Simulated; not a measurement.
MgSe under load (space group I4/mmm), the program with PBEsol with spin-orbit coupling, rigid bands. Condition of this run: uniaxial stress zz = -2 GPa (compression positive) (the target of the relaxation). Band gap 1.55 eV, N_c = 8.70e18 cm⁻³ and N_v = 1.72e19 cm⁻³ at 300 K, conductivity masses along z (a = (0.00, 2.71, 2.78) Å; b = (2.71, 0.00, 2.78) Å; c = (2.71, 2.71, 0.00) Å) of 0.249 mₑ (electrons) and 0.625 mₑ (holes). Take k_BT = 0.02585 eV.

Task: What thermal injection velocity √(2k_BT/πm) limits a ballistic channel along the direction named?

Result: 1.08e7 cm/s for electrons and 6.81e6 cm/s for holes, a ratio of √(m_h/m_e) = 1.58, for dilute carriers.

Task: Find the intrinsic carrier density and the intrinsic Fermi level.

Result: n_i = √(N_c N_v) exp(−E_g/2k_BT) = 1.22e19 × exp(−29.98) = 1.2e6 cm⁻³. The level lies (k_BT/2) ln(N_v/N_c) = 9 meV from mid-gap (positive towards the conduction band). Each 0.1 eV added to the gap lowers n_i by a factor of 6.9.

Task: A film of it is 3 nm thick, with its normal along the direction named. Estimate the confinement energies in an infinite well.

Result: ħ²π²/(2m t²) = 0.376 eV·nm²/(m/mₑ × t²) gives 168 meV for electrons and 66.8 meV for holes, so the gap would widen to about 1.78 eV. Finite barriers and nonparabolic bands lower this, and with several valleys or bands the heaviest mass along the normal sets the lowest level, not this average.

Rigid bands with the computed gap; masses take one relaxation time for all states.
